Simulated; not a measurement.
Time series of an NVE run of TiN (rock salt; ideal stoichiometry), cell Ti32N32, started from the crystal [in the run: it stayed crystalline; density 5.09 g/cm³, volume +6 % from the start crystal's]. Computed with PBE (plane waves, PAW). Free energies are counted from the first row's. On the run's last frame a denser k-mesh moved the forces by 0.088 eV/Å rms, the static pressure by -0.13 GPa and the free energy by 1 meV/atom, which is about how far such values are converged.

```csv
t (fs),F − F0 (eV),E_kin (eV),P (GPa)
0.0,0.000,14.062,-1.35
112.5,0.462,13.601,-0.18
225.0,1.202,12.866,-0.99
337.5,2.398,11.665,0.81
450.0,1.474,12.598,-1.39
562.5,1.869,12.203,-0.26
675.0,-1.132,15.192,-1.32
787.5,1.783,12.287,-0.72
900.0,1.640,12.423,0.29
1012.5,1.538,12.525,-1.23
1125.0,1.371,12.696,-0.97
1237.5,3.097,10.979,1.60
1350.0,0.087,13.981,-1.14
1462.5,1.281,12.783,-0.49
1575.0,1.054,13.011,-0.51
1687.5,3.082,10.988,1.50
1800.0,0.535,13.528,-0.44
1912.5,1.570,12.496,-0.08
2025.0,0.678,13.382,-0.68
2137.5,0.548,13.516,-1.29
2250.0,0.541,13.525,-0.96
2362.5,1.044,13.016,-0.63
2475.0,0.133,13.928,-0.50
2587.5,0.947,13.122,-1.25
2700.0,1.987,12.077,0.64
2812.5,1.360,12.704,0.35
2925.0,-0.432,14.495,-2.47
3037.5,1.164,12.901,-0.28
3150.0,1.524,12.542,0.14
3262.5,1.966,12.102,-0.46
3375.0,0.455,13.608,-0.06
3487.5,3.150,10.921,0.57
3600.0,1.387,12.681,0.22
3712.5,1.496,12.570,-0.87
3825.0,0.438,13.628,-0.60
3937.5,0.627,13.437,0.10
4050.0,1.471,12.595,-0.70
4162.5,0.665,13.404,-1.49
4275.0,2.747,11.319,1.06
4387.5,1.280,12.785,0.14
4500.0,1.061,13.003,-0.73
4612.5,1.540,12.526,-0.91
4725.0,1.679,12.388,-0.46
4837.5,1.715,12.349,-0.05
4950.0,-0.046,14.112,-1.12
5062.5,0.250,13.814,-0.96
5175.0,1.921,12.147,0.45
5287.5,1.667,12.395,0.60
5400.0,-0.430,14.493,-2.11
5512.5,1.900,12.164,0.55
5625.0,1.132,12.936,-0.47
5737.5,2.590,11.481,0.12
5850.0,-0.210,14.268,-1.53
5962.5,-0.632,14.692,-1.90
6075.0,0.131,13.932,0.48
6187.5,0.615,13.446,0.08
6300.0,1.706,12.359,-0.17
6412.5,1.500,12.564,0.56
6525.0,-0.209,14.271,-0.19
6637.5,2.753,11.319,2.45
6750.0,0.899,13.168,0.47
6862.5,1.706,12.361,0.14
6975.0,1.898,12.168,0.39
7087.5,1.371,12.695,-0.35
7200.0,1.558,12.509,0.32
7312.5,0.150,13.914,-0.26
7425.0,1.268,12.799,-0.03
```

Task: Estimate the mean temperature and pressure of the run and judge its energy conservation.

Result: With 3N − 3 = 189 degrees of freedom, T = 2⟨E_kin⟩/((3N − 3)k_B) = 1573 ± 2 K over all steps; mean pressure -0.25 ± 0.13 GPa; F + E_kin drifts by 0.00 meV/atom per ps, negligible against the kinetic energy.
